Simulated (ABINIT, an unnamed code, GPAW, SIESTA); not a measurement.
## Code comparison for RbMg6Cu (Amm2, 8 atoms in the cell)

Self-consistent single point.

```xyz
8
Lattice="5.2630 0.0000 0.0000 0.0000 3.2629 5.8703 0.0000 -3.2629 5.8703" Properties=species:S:1:pos:R:3 pbc="T T T"
Rb     2.6315     0.0000     7.8357
Mg     2.6315     1.6615     4.9057
Mg     2.6315    -1.6615     4.9057
Mg     0.0000     1.7915     6.8291
Mg     0.0000    -1.7915     6.8291
Mg     0.0000     0.0000     3.8328
Mg     0.0000     0.0000     9.9344
Cu     2.6315     0.0000     1.8895
```

Shared settings, as the unnamed code writes them: kpoints.mp_grid.grid = 4 3 3; scf.occupations.method = fermi_dirac; scf.occupations.width = 0.1 eV. Potentials and cutoffs stand in the table.

| code | model | pressure (GPa) | largest force (eV/Å) | cutoff |
|---|---|---|---|---|
| SIESTA | LDA PW92, numerical atomic orbitals DZP, PseudoDojo LDA standard norm-conserving potentials (rewritten from UPF to PSML) | -1.81 | 0.144 | grid 350 Ry |
| GPAW | LDA (Perdew-Wang 92), GPAW PAW datasets LDA (gpaw-data 1.0.1) | -2.14 | 0.154 | 850 eV |
| unnamed code | LDA (PW92), PAW files made with PBE | -2.14 | 0.153 | default |
| ABINIT | LDA (PW92), PAW (JTH v2.0 LDA PAW) | -2.06 | 0.155 | 60 Ry |

Size of the force on each atom (eV/Å): Sizes of forces hide their directions.

```json
[
 {"code": "SIESTA", "Rb1": "0.009", "Mg2": "0.120", "Mg3": "0.120", "Mg4": "0.083", "Mg5": "0.083", "Mg6": "0.055", "Mg7": "0.101", "Cu8": "0.144"},
 {"code": "GPAW", "Rb1": "0.013", "Mg2": "0.068", "Mg3": "0.068", "Mg4": "0.057", "Mg5": "0.057", "Mg6": "0.075", "Mg7": "0.015", "Cu8": "0.154"},
 {"code": "unnamed code", "Rb1": "0.015", "Mg2": "0.067", "Mg3": "0.067", "Mg4": "0.060", "Mg5": "0.060", "Mg6": "0.077", "Mg7": "0.017", "Cu8": "0.153"},
 {"code": "ABINIT", "Rb1": "0.014", "Mg2": "0.068", "Mg3": "0.068", "Mg4": "0.055", "Mg5": "0.055", "Mg6": "0.080", "Mg7": "0.007", "Cu8": "0.155"}
]
```

On the unnamed code's run: spin polarisation is off.

The spread over the programs that give each value: pressure within 0.33 GPa; largest force within 0.011 eV/Å.

SIESTA uses small atom-centred bases, whose incompleteness enters pressures, forces and empty levels differently from a plane-wave cutoff. The unnamed code's pressure is given at a fixed set of plane waves, as the other plane-wave codes print theirs. In the force vectors, SIESTA (by 0.086) lies more than 0.08 eV/Å from the median of the plane-wave programs.

The starting cell comes from a database of computed structures (which also holds hypothetical and non-ambient phases and stackings), without a prior relaxation at this level.

Left out of this page: CP2K (unsound by tests on forces, stress, charge or solver warnings).

Keys are those of the unnamed code.
